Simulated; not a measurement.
## NiAs-type NiSb: cohesive energy by level of theory

No measured value is used here.

```tsv
level (code)	value (eV/atom)	cell (Å³/atom)
LDA	5.19	16.38
PBE	3.98	17.65
PBEsol	4.60	16.83
r²SCAN	(withheld)	17.13
HSE06	3.23	16.87
PBE0	(withheld)	16.82
```

Some entries are withheld; supply them.


- r²SCAN, value (eV/atom): 3.85
- PBE0, value (eV/atom): 3.21

Density-functional levels without +SOC have no spin–orbit coupling, which shifts binding energies of heavy elements. HSE06, PBE0: the run has no spin polarisation, so it can have missed a magnetic state. HSE06, PBE0: the free atom's electronic state is in doubt. Each level is taken at its own relaxed cell. Cutoffs and k meshes differ between the levels. The program's density-functional and Hartree–Fock values are scalar-relativistic unless marked +SOC, with PAW data made under PBE.
